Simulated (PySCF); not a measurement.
PySCF 2.14.0, DF-MP2 (frozen core)/def2-svp, df: Ca(amdMe)(fmdH)(OH2)2 (CC1[N](C)[Ca]2(<-[OH2])(<-[OH2])([NH]C=[NH]->2)<-[N]=1C), 28 atoms. The geometry is a generated start, not checked to be a minimum at this level.

```yaml
task: df-mp2
basis: def2-svp
two_electron_scheme: density fitting
frozen_core: true
mf.init_guess: minao (default)
mf.DIIS: CDIIS (default)
mf.diis_space: 8 (default)
mf.conv_tol: 1e-09 (default)
basis functions (reference run): 258
```

On 4 threads, 1 BLAS thread. Build: conda-forge: OpenMP (GNU), OpenBLAS with its own threads, libcint, Libxc. Each setting ran once; the cores were shared, so times are rough.

Values of mol.max_memory tried: 8000 MB, 4000 MB, 2000 MB, 1000 MB, 500 MB, 300 MB, 200 MB.

### Question
How low can the memory setting go, and what changes on the way?

### Answer
It runs down to 200 MB, the lowest tried, with the same result. At 8000 MB: fitted integrals in memory. From 500 MB down: fitted integrals in a file. The lowest setting isn't free: at 200 MB the run took several times as long as at 300 MB.

```csv
mol.max_memory,path,peak memory
8000 MB,fitted integrals in memory,0.79 GiB
4000 MB,fitted integrals in memory,0.79 GiB
2000 MB,fitted integrals in memory,0.79 GiB
1000 MB,fitted integrals in memory,0.62 GiB
500 MB,fitted integrals in a file,0.36 GiB
300 MB,fitted integrals in a file,0.27 GiB
200 MB,fitted integrals in a file,0.19 GiB
```

Peak memory is the kernel's count for the largest process, libraries included and scratch files not.
